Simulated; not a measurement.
zinc blende GaSb, (001) cell, strained to InP +1.0% (held in plane at the lattice of InP strained by +1 %): strain -3.14 and -3.14 % in plane, +2.54 % along the normal after relaxing.

```
CELL_PARAMETERS angstrom
      4.25690     0.00000     0.00000
      0.00000     4.25690     0.00000
      0.00000     0.00000     6.37288
ATOMIC_POSITIONS crystal
  Ga 0.00000 0.00000 0.00000
  Sb 0.50000 0.00000 0.25000
  Ga 0.50000 0.50000 0.50000
  Sb 0.00000 0.50000 0.75000
```

Values marked by level come from PBE (plane waves to 420 eV, PAW); r2SCAN (plane waves to 500 eV, PAW); PBE with spin-orbit coupling (plane waves to 420 eV, PAW); HSE06 (plane waves to 420 eV, PAW); HSE06 with spin-orbit coupling (plane waves to 420 eV, PAW). Geometries and values that name no level are of the first. Values not marked SOC have no spin–orbit coupling. Its k-point mesh 7×7×5, Fermi–Dirac width 0.01 eV. HSE06 ran on meshes of its own (5×5×3, 4×4×3); its edges and gaps are taken over the mesh and over extra points off it, mostly where PBE has its edges.

All levels ran on one geometry.

```tsv
level	mesh	gap (eV)	valence edge over the mean potential (eV)	conduction edge (eV)
PBE	7×7×5	under 0.05	–	–
r2SCAN	7×7×5	0.25	2.47	2.72
HSE06	5×5×3	0.60	2.32	2.93
PBE+SOC	7×7×5	under 0.05	–	–
HSE06+SOC	4×4×3	0.38	2.57	2.95
```
